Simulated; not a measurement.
Base system: AlN in the wurtzite structure (space group P6_3mc, No. 186; a = 3.114 Å, c = 4.983 Å).

Level of theory: PBEsol (plane waves to 420 eV, PAW, no spin-orbit coupling), earlier PAW set.

For the base:

```
Item                           Result
----------------------------  -------
Gap between the host's bands  4.10 eV
```

It is then changed as follows: hole doping at 2.0×10^22 cm⁻³ (0.837 per cell), with a uniform compensating background at fixed cell and a 300 K Fermi–Dirac width.

**Question.** Estimate the effect on the gap between the host's bands.

**Answer.** The gap between the host's bands rises by 0.467 eV (4.10 eV → 4.56 eV).

**Question.** What happens to the Fermi level from band edge?

**Answer.** The Fermi level relative to the doped band's edge (positive inside the band; to 0.05 eV) is +0.60 eV.

Charged cell with a jellium background: band edges are those of the host's band count, energies are not comparable with the neutral cell, and many-body gap narrowing is missing. The runs are not spin-polarised, though this many holes in the N 2p bands may order magnetically, which would split the bands. Whether these cells are dynamically stable was not tested.

The program is a quantum-chemistry and plane-wave code.
